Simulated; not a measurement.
CdGa2Te4, response to strain

Consider CdGa$_{2}$Te$_{4}$ (space group I-4, No. 82).

```xyz
7
Lattice="-3.0524 3.0524 5.8940 3.0524 -3.0524 5.8940 3.0524 3.0524 -5.8940" Properties=species:S:1:pos:R:3 pbc="T T T"
Cd     0.0000     0.0000     0.0000
Ga     0.0000     3.0524     2.9470
Ga     0.0000     0.0000     5.8940
Te     1.7053     1.5061     1.6476
Te     1.5061     4.3995    -1.6476
Te     1.3471     1.5463     7.5416
Te     1.5463    -1.3471     4.2464
```

Cartesian axes are those of the cell as printed.

Strains are applied to the cell and any free atomic positions relax.

All numbers come from PBEsol (PAW, no spin-orbit coupling).

Notes on the quantities. energy relative to the base: free energy F; pressure: mean of the normal stresses, compression positive.

```tsv
change	energy relative to the base	pressure	width of the top valence band	band gap
base	0 meV/atom	0.00 GPa	1.05 eV	1.13 eV
uniaxial strain ε_zz = −3.00 %	+4.3 meV/atom	1.07 GPa	1.14 eV	1.08 eV
uniaxial strain ε_zz = −2.25 %	+2.4 meV/atom	0.78 GPa	1.12 eV	1.10 eV
uniaxial strain ε_zz = −1.50 %	+1.1 meV/atom	0.51 GPa	1.09 eV	1.11 eV
uniaxial strain ε_zz = −0.75 %	+0.3 meV/atom	0.25 GPa	1.07 eV	1.13 eV
```

With Te present, leaving out spin-orbit coupling can change the band edges. No phonon test of stability was made.
